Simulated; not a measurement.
Run on LiI (Fm-3m, 2 atoms in the cell): dielectric-response calculation.

Method: PBE (plane waves, PAW).

```
LiI
1.0
    0.00000     3.02505     3.02505
    3.02505     0.00000     3.02505
    3.02505     3.02505     0.00000
Li I
1 1
Cartesian
  0.00000   0.00000   0.00000
  3.02505   3.02505   3.02505
```

Reference input (self-consistent single point, DFT, PBE, plane waves, default PAW files): basis.ecutwfc = 30.9 Ry; kpoints.mp_grid.grid = 7 7 7; hamiltonian.xc = pbe; hamiltonian.pseudopotentials = {kind: paw} (the program's default PAW files); scf.occupations.method = fermi_dirac; scf.occupations.width = 0.0037 Ry. This run's input differs from it in these lines:

Input:
```diff
@@ -13,3 +13,3 @@
   mp_grid:
-    grid: [7, 7, 7]
+    grid: [17, 17, 17]
 hamiltonian:
@@ -20,8 +20,4 @@
   occupations:
-    method: fermi_dirac
-    width: 0.0037 Ry
-output:
-  forces: true
-  eigenvalues: true
-  stress: true
+    method: fixed
+dielectric: {}
```

Log, with long lists cut:

```
SCF iter   1: F=—  HF=-7719.999284 eV  |F-HF|=—  |Δ(HF+E_count)|=         —  Δρ=4.46e-4  dr2=1.81e-4  ethr=1.77e-3  ⟨swp⟩=5.3  Hψ=28769  notcnv=0  defer=770
all-band conjugate gradients solve this SCF's bands
preconditioner: auto → none
SCF iter   2: F=—  HF=-7719.999091 eV  |F-HF|=—  |Δ(HF+E_count)|=   1.93e-4  Δρ=6.52e-4  dr2=5.63e-4  ethr=9.04e-7  ⟨swp⟩=2.5  Hψ=13375  notcnv=0  defer=802
   [... lines left out ...]
SCF iter   7: F=—  HF=-7719.998970 eV  |F-HF|=—  |Δ(HF+E_count)|=   5.09e-7  Δρ=9.14e-6  dr2=1.07e-7  ethr=3.47e-9  ⟨swp⟩=2.4  Hψ=7173  notcnv=0  defer=645
SCF iter   8: F=—  HF=-7719.998970 eV  |F-HF|=—  |Δ(HF+E_count)|=   3.88e-8  Δρ=2.90e-6  dr2=1.11e-8  ethr=5.35e-10  ⟨swp⟩=2.1  Hψ=7302  notcnv=0  defer=646
SCF iter   9: F=—  HF=-7719.998970 eV  |F-HF|=—  |Δ(HF+E_count)|=   4.34e-9  Δρ=4.74e-7  dr2=2.81e-10  ethr=5.54e-11  ⟨swp⟩=2.0  Hψ=7300  notcnv=0  defer=646
SCF iter  10: F=-7719.998970 eV  HF=-7719.998970 eV  |F-HF|=9.09e-13  |Δ(HF+E_count)|=  1.29e-10  Δρ=1.18e-8  dr2=1.16e-13  ethr=1.00e-12  ⟨swp⟩=5.2  Hψ=21344  notcnv=0
SCF 1 converged in 10 iterations: F = -7719.998970 eV  dr2 = 1.16e-13
DFPT response loops at Γ: preconditioner auto → none (the input reference at scf.mixing.eps_inf says where Resta's filter doesn't serve); β = 0.50 …
Free energy (F): -7719.998970 eV
Internal energy: -7719.998970 eV  (E = F + TS)
E sigma→0 (E₀):  -7719.998970 eV
Fermi energy:    3.887433 eV
--- Dielectric response (ions clamped): 1 representative field direction + reference, on 405 of 4913 k-points (Σ response iterations 8) ---
  k mesh reduced under 8 symmetry operations, with k and −k counted as one. Each operation leaves every solved perturbation unchanged …
  ε∞ (high-frequency dielectric tensor):
        4.083983    -0.000000    -0.000000
   [... lines left out ...]
        -0.00000    1.32760    0.00000
         0.00000    0.00000    1.32760
    site 1:
        -1.32760   -0.00000    0.00000
         0.00000   -1.32760   -0.00000
         0.00000   -0.00000   -1.32760
  Z* charge neutrality: 1.292e-5 e pre-enforcement
  k-mesh period / interband length: 72.7 Å / 1.88 Å = 38.67 at k = (0.0000, 0.0000, 0.0000), direct gap 4.197 eV — 14 or more, which is no proof of convergence
```

The run converged in 10 iterations. 

Summary of the result:
- Free energy E − TS (on the zero of these files): -7719.9990 eV
- Top of the valence band (on the code's own zero): 3.89 eV
- Gap on the k-point mesh: 4.19 eV
- ε∞ at this k-point mesh, which may be far from converged in small-gap cells (xx, yy, zz): 4.08, 4.08, 4.08
- Born charges at this mesh (mean of the diagonal, e): Li 1.33, I -1.33

The starting cell has typed, rounded lattice constants, without a prior relaxation at this level. Its lattice was rescaled by up to half a per cent. Spin-orbit coupling is off.

Cost on one core of a shared machine: roughly 2 min.
